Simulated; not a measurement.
# Point defect Ge vacancy + Ge interstitial (started in a void 4.78 Å from the vacancy) in germanium

Computed with PBE, PAW (plane waves to 420 eV). Cell and caveats: 64-site cell; 2×2×2 shifted k-points; start: the Ge site; void 4.78 Å away; the functional closes the host's gap; finite-size errors of tenths of an eV; relaxed from one start, so a lower configuration may exist.

Neighbours after relaxation, in Å: of the emptied site: Ge 1.86, Ge 2.08, Ge 2.08, Ge 2.11; of the Ge atom: Ge 2.54, Ge 2.54, Ge 2.73, Ge 2.74.

Formation energies E_f are those of the neutral cell. No atoms are exchanged, so E_f doesn't depend on chemical potentials.

| charge | moment (μB) | point group | largest move off a lattice site (Å) | E_f, host crystal and elements as references (eV) |
|---|---|---|---|---|
| 0 | not spin-polarised | Cs | 0.63 | 4.12 |

Point groups are those of the whole cell at tolerances of 0.03 and 0.1 Å ("near" where only the looser one holds); none is given for unsettled states.
